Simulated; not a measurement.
Start of a relaxation of Y-slab on SnS2 (a run towards one local minimum of the spacing) (SnS2 octahedral (1T); layers strained to one cell):

```yaml
crystal:
  lattice:
    - [3.66429, 0.00000, 0.00000]
    - [-1.83214, 3.17337, 0.00000]
    - [0.00000, 0.00000, 32.29000]
  atoms:
    - { symbol: S, position: [0.66667, 0.33333, 0.27872] }
    - { symbol: Sn, position: [0.00000, 0.00000, 0.32456] }
    - { symbol: S, position: [0.33333, 0.66667, 0.37039] }
    - { symbol: Y, position: [0.33333, 0.66667, 0.46020] }
    - { symbol: Y, position: [0.66667, 0.33333, 0.54723] }
    - { symbol: Y, position: [0.33333, 0.66667, 0.63425] }
    - { symbol: Y, position: [0.66667, 0.33333, 0.72128] }
```

These are PBE (plane waves to 420 eV, PAW) values and carry that method's errors. Scalar-relativistic, without spin–orbit coupling. Its k-point mesh 15×15×1, Fermi–Dirac width 0.05 eV. A dipole correction is on.

Without a dispersion term the force test is met over a range of spacings. Held fixed: the whole cell; x and y of atoms 6, 7 are held; free forces relaxed under 0.012 eV/Å.

What does it relax into, and how much energy is released?

The energy falls by 0.221 eV, and the end has space group P3m1, which the start had and the run cannot lower; the largest move of an atom within the cell is 0.201 Å (S3).

```yaml
crystal:
  lattice:
    - [3.66429, 0.00000, 0.00000]
    - [-1.83214, 3.17337, 0.00000]
    - [0.00000, 0.00000, 32.29000]
  atoms:
    - { symbol: S, position: [0.66667, 0.33333, 0.27890] }
    - { symbol: Sn, position: [0.00000, 0.00000, 0.32465] }
    - { symbol: S, position: [0.33333, 0.66667, 0.37661] }
    - { symbol: Y, position: [0.33333, 0.66667, 0.45682] }
    - { symbol: Y, position: [0.66667, 0.33333, 0.54558] }
    - { symbol: Y, position: [0.33333, 0.66667, 0.63420] }
    - { symbol: Y, position: [0.66667, 0.33333, 0.71986] }
```
